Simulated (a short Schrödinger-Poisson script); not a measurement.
Stack: symmetric double-gate stack, ZrO2 on p-type Si(111), at 300 K.

| layer | material | thickness (nm) | Na (cm⁻³) |
|---|---|---|---|
| 1 | ZrO2 | 14 | - |
| 2 | Si | 6 | 2e16 |
| 3 | ZrO2 | 14 | - |

Constants are typed, rounded textbook-type inputs, not results; the design itself was drawn at random and stands for no fabricated device. ZrO2: permittivity 25, conduction-band edge (eV) 1.45, gap (eV) 5.7, electron mass (mₑ) 0.3. Si: permittivity 11.7, conduction-band edge (eV) 0, gap (eV) 1.124, Nv at 300 K (cm⁻³) 3.1e19.

Channel valleys (confinement mass, in-plane density-of-states mass, number): Δ6 0.258, 0.358, 6. At the gates, both at one voltage, the conduction-band edge of layer 1 lies 1.55 eV − eVg above the Fermi level of the channel. Gaps are held at their typed values at every temperature. Mesh 0.03 nm at interfaces.

Solved with a short Schrödinger-Poisson script written for these runs: 1D Poisson equation in equilibrium, electrons classical, Fermi-Dirac, parabolic valleys, classical holes, full ionisation, no traps, pinning or gate leakage.

The same stack at other levels of the model or other numerical settings:

| run | sheet density of all electrons at Vg = 1.6 V (cm⁻²) | sheet density of all electrons at Vg = 0.4 V (cm⁻²) | capacitance of both gates at Vg = 1.6 V (μF/cm²) | rough cost against the base |
|---|---|---|---|---|
| base | 2.70e13 | 5.75e12 | 2.90 | about 1 |
| electrons treated as classical, Boltzmann | 2.80e13 | 5.84e12 | 3.05 | 0.2 |
| electrons treated as quantum, Hartree | (withheld) | (withheld) | (withheld) | 5 |
| mesh six times as coarse | 2.67e13 | 5.69e12 | 2.87 | 0.3 |

Problem. What belongs in the gaps?

Solution. 
- electrons treated as quantum, Hartree, sheet density of all electrons at Vg = 0.4 V (cm⁻²): 4.67e12
- electrons treated as quantum, Hartree, sheet density of all electrons at Vg = 1.6 V (cm⁻²): 2.32e13
- electrons treated as quantum, Hartree, capacitance of both gates at Vg = 1.6 V (μF/cm²): 2.58

The classical rows ignore confinement, and Boltzmann statistics overrate the density once the band edge passes the Fermi level.
